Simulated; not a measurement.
Related cells compared by their band gap.

Cell A: BN (P6₃/mmc), 4 atoms in the cell, k-point mesh 18×18×6 on the run's own vectors.
```
BN
1.0
    2.50645     0.00000     0.00000
   -1.25322     2.17065     0.00000
    0.00000     0.00000     6.61701
B N
2 2
Cartesian
  0.00000   1.44710   1.65425
  1.25322   0.72355   4.96276
  0.00000   1.44710   4.96276
  1.25322   0.72355   1.65425
```

Cell B: BN (Pm-3n), 12 atoms in the cell; this is a structure built by hand that this text hasn't matched to a measured one, k-point mesh 8×8×8 on the run's own vectors.
```yaml
crystal:
  lattice:
    - [4.42052, 0.00000, 0.00000]
    - [0.00000, 4.42052, 0.00000]
    - [0.00000, 0.00000, 4.42052]
  atoms:
    - { symbol: B, position: [0.25000, 0.00000, 0.50000] }
    - { symbol: B, position: [0.75000, 0.00000, 0.50000] }
    - { symbol: B, position: [0.50000, 0.25000, 0.00000] }
    - { symbol: B, position: [0.50000, 0.75000, 0.00000] }
    - { symbol: B, position: [0.00000, 0.50000, 0.25000] }
    - { symbol: B, position: [0.00000, 0.50000, 0.75000] }
    - { symbol: N, position: [0.25000, 0.50000, 0.00000] }
    - { symbol: N, position: [0.75000, 0.50000, 0.00000] }
    - { symbol: N, position: [0.00000, 0.25000, 0.50000] }
    - { symbol: N, position: [0.00000, 0.75000, 0.50000] }
    - { symbol: N, position: [0.50000, 0.00000, 0.25000] }
    - { symbol: N, position: [0.50000, 0.00000, 0.75000] }
```

All numbers come from an electronic-structure code, plane waves with PAW, the program's default PAW set, cutoff 420 eV, 500 eV for r2SCAN. The structures are at rest with PBE+D3(BJ); other levels are single points on them. Neutral cells; Fermi-Dirac smearing of at most 0.05 eV in the solids, energies taken to zero width. The lattices are those relaxed with PBE+D3(BJ), so at other levels the solids can be strained, which adds to the spread. No structure search was made; lower ones may exist. A dispersion term ran beside these levels; it doesn't touch the electrons. Gaps are highest filled to lowest empty Kohn-Sham level on the run's k-point mesh, states of defects and surfaces included; edges off the mesh make the true gap smaller, and under 0.08 eV counts as none.

Task: What does r2SCAN give for the band gap of each cell (eV)?

Result: 
```json
[
 {"system": "A", "r2SCAN": "4.78 (indirect)"},
 {"system": "B", "r2SCAN": "4.78 (indirect)"}
]
```

With r2SCAN the two gaps agree to the digits shown.

Task: How do the other levels compare?

Result: 
```tsv
system	PBE
A	4.23 (indirect)
B	4.59 (indirect)
```

With PBE the value of B exceeds that of A by 0.36 eV.
